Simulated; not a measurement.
Run on BaTiO3 (R3m, 5 atoms in the cell): relaxation of cell and atoms.

Level of theory: LDA (PW92), default PAW files made with PBE (plane waves).

The change in words: atoms on their sites; basis.ecutwfc: 420 eV → 210 eV; relax: default → cell and atoms. Reference geometry:
```xyz
5
Lattice="2.8340 1.6362 2.3239 -2.8340 1.6362 2.3239 0.0000 -3.2724 2.3239" Properties=species:S:1:pos:R:3 pbc="T T T"
Ba     0.0000     0.0000     0.0510
Ti     0.0000     0.0000     3.5788
O     -1.3908     0.8030     4.5493
O      0.0000    -1.6060     4.5493
O      1.3908     0.8030     4.5493
```

Reference input (self-consistent single point, DFT, LDA (PW92), plane waves, default PAW files made with PBE): basis.ecutwfc = 420 eV; kpoints.mp_grid.grid = 6 6 6; hamiltonian.xc = lda; hamiltonian.pseudopotentials = {kind: paw} (the program's default PAW files); scf.occupations.method = fermi_dirac; scf.occupations.width = 0.01 eV. This run's input differs from it in these lines:

Input:
```diff
@@ -6,3 +6,3 @@
   atoms:
-    - { symbol: Ba, position: [0.007312, 0.007312, 0.007312] }
+    - { symbol: Ba, position: [0.000140, 0.000140, 0.000140] }
     - { symbol: Ti, position: [0.513330, 0.513330, 0.513330] }
@@ -12,3 +12,3 @@
 basis:
-  ecutwfc: 420.0
+  ecutwfc: 210.0
 kpoints:
@@ -20,2 +20,4 @@
   occupations: { method: fermi_dirac, width: 0.01 }
+relax:
+  cell: {}
 output:
```

The program printed (abridged):

```
   [... SCF lines of the steps left out ...]
relax step   1: F+E_penalty+E_count = -9884.82882858 eV  Δ(F+E_penalty+E_count) = +0.000e0 eV  max|allowed force component| = 1.608e0 eV/Å  Δτ_max = 0.0000 Å  P = -5.153 GPa  Ω = 64.656 Å³  (7 SCF iters, dr2 threshold 1.00e-7 eV, accepted)
relax step   2: F+E_penalty+E_count = -9888.50826707 eV  Δ(F+E_penalty+E_count) = -3.679e0 eV  max|allowed force component| = 1.140e0 eV/Å  Δτ_max = 0.0510 Å  P = +28.815 GPa  Ω = 61.131 Å³  energy of the carried Pulay correction = +3.946e0 eV  (6 [...]
   [... lines left out ...]
relax step  18: F+E_penalty+E_count = -9884.95478536 eV  Δ(F+E_penalty+E_count) = +4.505e-4 eV  max|allowed force component| = 3.428e-4 eV/Å  Δτ_max = 0.0000 Å  P = +0.000 GPa  Ω = 62.025 Å³  energy of the carried Pulay correction = -4.519e-4 eV  (6 [...]
relax step  19: F+E_penalty+E_count = -9884.94712797 eV  Δ(F+E_penalty+E_count) = +7.657e-3 eV  max|allowed force component| = 3.399e-4 eV/Å  Δτ_max = 0.0000 Å  P = +0.042 GPa  Ω = 62.025 Å³  stress off target by 4.76e-2 GPa  SCF on the basis [...]
basis re-selected at this cell: Δ(F+E_penalty+E_count) = +7.657e-3 eV, ΔP = +0.042 GPa vs the last step
the relaxation is at rest under the 6 symmetry operations that the run kept from its start: a minimum is not shown …
Free energy (F): -9884.947128 eV
Internal energy: -9884.947128 eV  (E = F + TS)
E sigma→0 (E₀):  -9884.947128 eV
Fermi energy:    11.403137 eV
--- Forces (eV/Å), atoms counted from 1 ---
  atom   1  Ba     0.00000000    -0.00000000     0.00015479
  atom   2  Ti    -0.00000000     0.00000000    -0.00041535
   [... lines left out ...]
  cell:  # Å, volume = 62.0249 Å³
   [... lines left out ...]
    - { symbol: Ti, position: [0.49421727774654717, 0.49421727774654717, 0.49421727774654717] }
    - { symbol: O, position: [0.4942200102513615, 0.9942178239970525, 0.49422001025136153] }
    - { symbol: O, position: [0.49422001025136153, 0.49422001025136153, 0.9942178239970525] }
    - { symbol: O, position: [0.9942178239970525, 0.4942200102513615, 0.49422001025136153] }
```

The run converged.  The full log also holds: “iter 5 did not close the SCF: its close was put off for the readings that it lacked (scf_convergence_deferred on its scf_iter line)”. The full log also holds: “iter 3 did not close the SCF: its close was put off for the readings that it lacked (scf_convergence_deferred on its scf_iter line)”.

Summary of the result:
| Property | Result |
|---|---|
| Free energy E − TS (on the zero of these files) | -9884.9471 eV |
| Top of the valence band (on the code's own zero) | 10.58 eV |
| Gap on the k-point mesh | 1.65 eV |
| Pressure | 0.04 GPa |
| Final cell | a = 3.9584 Å, b = 3.9584 Å, c = 3.9584 Å, α = 89.98°, β = 89.98°, γ = 89.98° |
| Final volume per atom | 12.40 Å³ |
| Relaxation steps | 19 |

The starting cell comes from a database of computed structures (which also holds hypothetical and non-ambient phases and stackings), without a prior relaxation at this level. Its lattice was rescaled by up to half a per cent. The relaxation keeps the symmetry of its start, so its end need not be a minimum. The program's pressure includes its estimate of the finite-basis (Pulay) stress. Without the estimate this run gives -183.25 GPa. The cutoff lies well below the one recommended for these files, so the energy, cell and gap are not converged with the basis. The run ends almost exactly in the cubic perovskite: the polar shift of Ti against O is gone. At this cutoff that doesn't show which phase LDA prefers.

Cost on one core of a shared machine: roughly 50 s.
